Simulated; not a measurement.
Consider the following.

End structure of the (111) surface of germanium, one Cl, on a one-bond Ge at depth 0.0 Å (bottom of the slab: built like the top, H on every dangling bond, free):

```yaml
crystal:
  lattice:
    - [8.14587, 0.00000, 0.00000]
    - [-4.07294, 7.05453, 0.00000]
    - [0.00000, 0.00000, 31.00000]
  atoms:
    - { symbol: Ge, position: [0.50007, 0.99999, 0.31642] }
    - { symbol: Ge, position: [0.50007, 0.50007, 0.31642] }
    - { symbol: Ge, position: [0.00016, 0.00008, 0.31654] }
    - { symbol: Ge, position: [0.99999, 0.49999, 0.31683] }
    - { symbol: Ge, position: [0.16705, 0.83376, 0.34212] }
    - { symbol: Ge, position: [0.16705, 0.33329, 0.34212] }
    - { symbol: Ge, position: [0.66671, 0.83335, 0.34196] }
    - { symbol: Ge, position: [0.66618, 0.33309, 0.34208] }
    - { symbol: Ge, position: [0.66667, 0.83334, 0.42198] }
    - { symbol: Ge, position: [0.66704, 0.33352, 0.42214] }
    - { symbol: Ge, position: [0.16665, 0.83312, 0.42213] }
    - { symbol: Ge, position: [0.16665, 0.33353, 0.42213] }
    - { symbol: Ge, position: [0.33333, 0.66667, 0.44929] }
    - { symbol: Ge, position: [0.33333, 0.16667, 0.44929] }
    - { symbol: Ge, position: [0.83333, 0.66667, 0.44929] }
    - { symbol: Ge, position: [0.83333, 0.16667, 0.44929] }
    - { symbol: Ge, position: [0.83333, 0.66667, 0.52974] }
    - { symbol: Ge, position: [0.83333, 0.16667, 0.52974] }
    - { symbol: Ge, position: [0.33333, 0.66667, 0.52974] }
    - { symbol: Ge, position: [0.33333, 0.16667, 0.52974] }
    - { symbol: Ge, position: [0.50032, 0.50129, 0.55756] }
    - { symbol: Ge, position: [0.50032, 0.99903, 0.55756] }
    - { symbol: Ge, position: [0.00102, 0.50051, 0.55797] }
    - { symbol: Ge, position: [0.99721, 0.99861, 0.55846] }
    - { symbol: Ge, position: [0.03152, 0.51576, 0.63760] }
    - { symbol: Ge, position: [0.03467, 0.01734, 0.63986] }
    - { symbol: Ge, position: [0.48330, 0.49021, 0.63860] }
    - { symbol: Ge, position: [0.48330, 0.99310, 0.63860] }
    - { symbol: Ge, position: [0.68527, 0.34263, 0.65808] }
    - { symbol: Ge, position: [0.68324, 0.84162, 0.64542] }
    - { symbol: Ge, position: [0.16712, 0.33830, 0.67975] }
    - { symbol: Ge, position: [0.16712, 0.82882, 0.67975] }
    - { symbol: H, position: [0.49947, 0.00047, 0.26612] }
    - { symbol: H, position: [0.49947, 0.49901, 0.26612] }
    - { symbol: H, position: [0.00146, 0.00073, 0.26624] }
    - { symbol: H, position: [0.00043, 0.50022, 0.26653] }
    - { symbol: Cl, position: [0.67499, 0.33749, 0.72989] }
```

Slab: 37 atoms, 14.6 Å thick at the start with caps and adatoms; k 4x4x1, smearing 0.025 eV, dipole-corrected; 8 atoms held, the rest relaxed; symmetry of the start imposed; spin-polarised, no spin-orbit, no U. The slab shows no gap over 0.04 eV on its mesh. The starting moment vanished. It is one candidate, not shown to be the stable structure of the face.

Q: What work function of the top face does PBE give?

A: 5.53 eV
